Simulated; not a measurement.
**ZnO-ML (1×1) on TaS2 (1×1), started at parallel, shifted by (2/3,1/3) (TaS2 trigonal-prismatic (1H); facing atoms over hollows or bridges; ZnO-ML a predicted or substrate-bound sheet, here free; layers strained to one cell)**

Level of theory: PBE+D3(BJ) (plane waves to 420 eV, PAW). Spin–orbit coupling is left out; the runs are not spin-polarised. Its k-point mesh 15×15×1, Fermi–Dirac width 0.05 eV. A dipole correction is on.

- gap between facing atomic planes = 2.88 Å
- step of the vacuum level across the stack (top less bottom) = -0.30 eV
- in-plane strain of ZnO-ML against the same sheet relaxed alone = +1.3 %
- interaction energy of the frozen layers = -26.9 meV/Å²
- interaction energy without the D3 term at this geometry = +0.8 meV/Å²
- work functions of the lower and upper faces = 5.92 and 5.61 eV
- electron and hole barriers of ZnO-ML, by shifting the isolated sheet's edges rigidly with the potential inside it = 1.68 and -0.04 eV
- work function of the free TaS2 face = 5.91 eV
- electron barrier by the Schottky–Mott rule, from the layers frozen as in the stack = 2.45 eV

```yaml
crystal:
  lattice:
    - [3.31285, 0.00000, 0.00000]
    - [-1.65642, 2.86901, 0.00000]
    - [0.00000, 0.00000, 24.49000]
  atoms:
    - { symbol: S, position: [0.66667, 0.33333, 0.37481] }
    - { symbol: Ta, position: [0.33333, 0.66667, 0.43872] }
    - { symbol: S, position: [0.66667, 0.33333, 0.50263] }
    - { symbol: Zn, position: [0.00000, 0.00000, 0.62038] }
    - { symbol: O, position: [0.33333, 0.66667, 0.62329] }
```
